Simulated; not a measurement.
Take KBr in the rock salt structure (space group Fm-3m, No. 225; a = 6.705 Å) as the base. Axes: x, y, z lie along the cube axes.

Computed with plane-wave PAW DFT at the PBE level (unnamed code 420 eV), no spin-orbit coupling.

Before the change:

- Electron mass = 0.39 mₑ (at Γ)
- Band gap = 4.31 eV

Now apply this change: biaxial strain +3.00 %, plane normal [001], relaxed out of plane (Cartesian); in-plane vectors clamped, the third vector and the atoms free.

### Question
Predict the new electron mass.

### Answer
The electron mass goes from 0.39 mₑ (at Γ) to 0.42 mₑ out of plane, 0.39 mₑ in plane (at Γ).

### Question
How does this affect the band gap?

### Answer
The band gap shrinks by 0.125 eV (4.31 eV → 4.19 eV).

### Question
How does this affect the in-plane stress?

### Answer
The mean in-plane stress (compression positive) amounts to -0.8 GPa.

Effective masses come from finite differences of ±0.01 Å⁻¹. Stability against distortions was not tested.
